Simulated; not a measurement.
For Mg2Sn (P6₃/mmc, No. 194, 6 atoms in the cell; start mp-1018795; a measured phase of this formula has another space group), LDA (PAW) gives:

* **lattice constant a**: 4.947 Å
* **c axis length**: 6.133 Å
* **bulk modulus**: 49.5 GPa
* **cohesive energy**: 2.66 eV/atom

Question: What does PBEsol (PAW) give for the same quantities?

Answer: 
- lattice constant a: 5.013 Å (rises by 1.3 %)
- lattice parameter c: 6.201 Å (grows by 1.1 %)
- bulk modulus: 46.3 GPa (drops by 6.5 %)
- cohesive energy: 2.48 eV/atom (drops by 0.18 eV/atom)

Changes are worked out from the printed values.

Unless a cell is named, each level is at its own relaxed cell (LDA 21.66, PBEsol 22.50 Å³/atom).

Levels without +SOC leave out spin–orbit coupling, which shifts energies and cells of such heavy elements.

Caveats: the bulk modulus is −V dP/dV from two relaxed cells at ±2 % in volume (LDA, PBEsol); the relaxation could not lower the start's symmetry, so the cell can be a saddle point above a distorted one (LDA, PBEsol). The program's density-functional and Hartree–Fock values are scalar-relativistic unless marked +SOC, with PAW data made under PBE.

A start named mp-… is a Materials Project structure, which need not be a measured phase.

The program is a first-principles code.
